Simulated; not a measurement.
Start of a relaxation of In(P,As,Sb) alloy cell In8As3PSb4 (zinc blende start), prepared with a machine-learned potential:

```
CELL_PARAMETERS angstrom
      0.00032     6.37924     6.37844
      6.38053    -0.00096     6.37973
      6.37957     6.37957     0.00000
ATOMIC_POSITIONS crystal
  In 0.01454 0.98461 0.01213
  In 0.01454 0.98461 0.48872
  In 0.01796 0.49680 0.99262
  In 0.98349 0.52139 0.49756
  In 0.48055 0.00467 0.00739
  In 0.50864 0.96892 0.51122
  In 0.48950 0.51824 0.97649
  In 0.48950 0.51824 0.51577
  As 0.11806 0.13157 0.12518
  Sb 0.12099 0.13258 0.62322
  As 0.12454 0.62070 0.12912
  As 0.12454 0.62070 0.62564
  Sb 0.62664 0.13010 0.12369
  Sb 0.62664 0.13010 0.61957
  Sb 0.62939 0.61696 0.12682
  P  0.63046 0.61980 0.62487
```

The numbers are results of PBE (plane waves to 420 eV, PAW), not measurements. Spin–orbit coupling is left out. Its k-point mesh 4×4×4, Fermi–Dirac width 0.01 eV.

Held fixed: nothing of the cell; free forces relaxed under 0.03 eV/Å.

Problem. What does it relax into, and how much energy is released?

Solution. The energy falls by 0.192 eV, and the end has space group Cm, which the start had and the run cannot lower.

```
CELL_PARAMETERS angstrom
     -0.00170     6.38519     6.38147
      6.38987    -0.00638     6.38615
      6.38348     6.38348     0.00000
ATOMIC_POSITIONS crystal
  In 0.00935 0.99004 0.00848
  In 0.00935 0.99004 0.49214
  In 0.01094 0.49917 0.99494
  In 0.99059 0.51259 0.49841
  In 0.48505 0.00505 0.00495
  In 0.50719 0.97822 0.50729
  In 0.49370 0.51140 0.98453
  In 0.49370 0.51140 0.51038
  As 0.12246 0.12735 0.12509
  Sb 0.12557 0.12461 0.62491
  As 0.12559 0.62457 0.12522
  As 0.12559 0.62457 0.62462
  Sb 0.62527 0.12593 0.12484
  Sb 0.62527 0.12593 0.62396
  Sb 0.62439 0.62513 0.12524
  P  0.62599 0.62400 0.62500
```
